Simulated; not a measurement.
Starting structure for CH4 on monolayer 1T SnS2, one in a 2x2 cell, started at the site 'hollow S-S-S over S at depth 3.0 Å'.

Host crystal: monolayer 1T SnS2, with a band gap (PBE, scalar-relativistic without spin-orbit coupling).

```xyz
17
Lattice="7.4023 0.0000 0.0000 -3.7011 6.4106 0.0000 0.0000 0.0000 22.0000" Properties=species:S:1:pos:R:3 pbc="T T T"
Sn     0.0000     0.0000    11.0000
Sn    -1.8506     3.2053    11.0000
Sn     3.7011     0.0000    11.0000
Sn     1.8506     3.2053    11.0000
S      0.0000     2.1369    12.4784
S     -1.8506     5.3421    12.4784
S      3.7011     2.1369    12.4784
S      1.8506     5.3421    12.4784
S      1.8506     1.0684     9.5216
S      0.0000     4.2737     9.5216
S      5.5517     1.0684     9.5216
S      3.7011     4.2737     9.5216
C      1.8506     1.0684    14.2784
H      2.8806     1.0684    13.9184
H      1.3356     1.9604    13.9184
H      1.3356     0.1764    13.9184
H      1.8506     1.0684    15.3684
```

Computed with PBE with D3(BJ) dispersion (plane waves to 420 eV, PAW).

Slab: 17 atoms; k 3x3x1, smearing 0.01 eV, dipole-corrected; 1 atoms held, the rest relaxed; no symmetry held; no spin, no spin-orbit, no U. Held atoms (counted from 1): 4.

Problem. Which atoms move most when this structure relaxes, how far, and what energy is gained?

Solution. the energy falls by 1.64 eV. At the end no host atom lies within bonding distance. In D3-corrected PBE it is, or lies within 0.03 eV of, the lowest of the starts that converged. Moves over a fifth of the largest (Å, atoms counted from 1):

| atom | Δx | Δy | Δz |
|---|---|---|---|
| H15 | 0.25 | 0.12 | 1.41 |
| H14 | -0.04 | -0.26 | 1.40 |
| H16 | -0.22 | 0.18 | 1.39 |
| C13 | 0.00 | 0.01 | 1.41 |
| H17 | -0.01 | 0.00 | 1.41 |

Path of the relaxation:

| step | E − E_final (eV) | largest force component (eV/Å) |
|---|---|---|
| 1 | 1.644 | 1.619 |
| 2 | 0.759 | 0.841 |
| 4 | 0.221 | 0.211 |
| 5 | 0.120 | 0.211 |
| 7 | 0.020 | 0.029 |
| 8 | 0.020 | 0.029 |
| 10 | 0.001 | 0.070 |
| 12 | 0.000 | 0.002 |
